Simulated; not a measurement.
Response to strain in BAs

The reference is BAs in the zinc blende structure (space group F-43m, No. 216; a = 4.7839 Å). Axes: x, y, z lie along the cube axes.

Strains are applied to the cell and any free atomic positions relax; under biaxial strain the out-of-plane vector relaxes too.

Calculations: DFT with r2SCAN, PAW potentials and a 500 eV plane-wave cutoff, scalar-relativistic without spin-orbit coupling.

Candidates:
(a) biaxial strain +2.50 %, plane normal [001], relaxed out of plane
(b) biaxial strain +2.00 %, plane normal [001], relaxed out of plane
(c) biaxial strain +0.50 %, plane normal [001], relaxed out of plane

Order them by out-of-plane strain, lowest first.

(a) biaxial strain +2.50 %, plane normal [001], relaxed out of plane (-1.16 %), (b) biaxial strain +2.00 %, plane normal [001], relaxed out of plane (-0.92 %), (c) biaxial strain +0.50 %, plane normal [001], relaxed out of plane (-0.23 %)

Whether these cells are dynamically stable was not tested.
